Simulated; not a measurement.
A geometry from early in the relaxation of I on the 1x1 (111) surface of fcc Ag, one in a 2x2 cell, started at the site 'bridge Ag-Ag (span 2.9 Å)'.

```xyz
17
Lattice="5.8668 0.0000 0.0000 -2.9334 5.0808 0.0000 0.0000 0.0000 26.5000" Properties=species:S:1:pos:R:3 pbc="T T T"
Ag     0.0000     1.6936     9.6916
Ag    -1.4667     4.2340     9.6916
Ag     2.9334     1.6936     9.6916
Ag     1.4667     4.2340     9.6916
Ag     1.4667     0.8468    12.0709
Ag     0.0000     3.3872    12.0709
Ag     4.4001     0.8468    12.0709
Ag     2.9334     3.3872    12.0709
Ag     0.0000     0.0000    14.4291
Ag    -1.4667     2.5404    14.4291
Ag     2.9334     0.0000    14.4291
Ag     1.4667     2.5404    14.4291
Ag     0.0000     1.6936    16.8084
Ag    -1.4667     4.2340    16.8084
Ag     2.9334     1.6936    16.8084
Ag     1.4667     4.2340    16.8084
I      0.7333     0.4234    19.3284
```

Slab: 17 atoms, 7.1 Å thick at the start under the adsorbate (thin: gaps and levels are the slab's own); k 6x6x1, smearing 0.1 eV, dipole-corrected; one frame; symmetry of the start imposed; no spin, no spin-orbit, no U, no dispersion correction.

Question: Which of the free atoms feel forces over three tenths of the largest in PBE, and what are they? Held atoms (counted from 1): 1, 2, 3, 4, 5, 6, 7, 8.

Answer: 

```json
[
 {"atom": "I17", "Fx (eV/Å)": "0.00", "Fy": "0.00", "Fz": "-0.41"},
 {"atom": "Ag10", "Fx (eV/Å)": "0.02", "Fy": "0.01", "Fz": "0.20"},
 {"atom": "Ag13", "Fx (eV/Å)": "-0.06", "Fy": "0.11", "Fz": "0.14"},
 {"atom": "Ag14", "Fx (eV/Å)": "0.06", "Fy": "-0.11", "Fz": "0.14"}
]
```
